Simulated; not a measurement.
H on the 1x1 (110) surface of NiAl (cut with top plane Al + Ni), one in a 1x1 cell, energies for each (11.8 Å²). Energies are against ½ H2(g), without zero-point or thermal terms; each row is named by its start.

Host crystal: NiAl, a metal or without a clear band gap (PBE).

These are PBE (plane waves to 420 eV, PAW) values and carry that method's errors.

Set-up: 9 atoms, 6.3 Å thick at the start under the adsorbate (thin: gaps and levels are the slab's own); mesh 10x8x1; 0.1 eV smearing; dipole correction on; 4 atoms held, the rest relaxed; each run with such symmetry as its start has; no spin (magnetic order not tried), no spin-orbit, no U, no dispersion correction.

A negative adsorption energy means that the adsorbate is more stable on the surface than in its reference. Heights count from the host atoms within 0.3 Å of the top one.

```csv
starting site,E_ads (eV),height (Å),nearest host atom (Å),bonded to,Δ work function (eV),lateral drift (Å)
top Al,0.55,1.62,Al 1.62,Al,1.09,0.0
top Ni,0.04,1.42,Ni 1.50,Ni,-0.06,0.0
hollow Al-Al-Ni,-0.13,1.11,Ni 1.58,Ni,-0.20,0.5
hollow Al-Ni-Ni,-0.26,0.91,Ni 1.72,2 Ni,-0.45,0.2
```
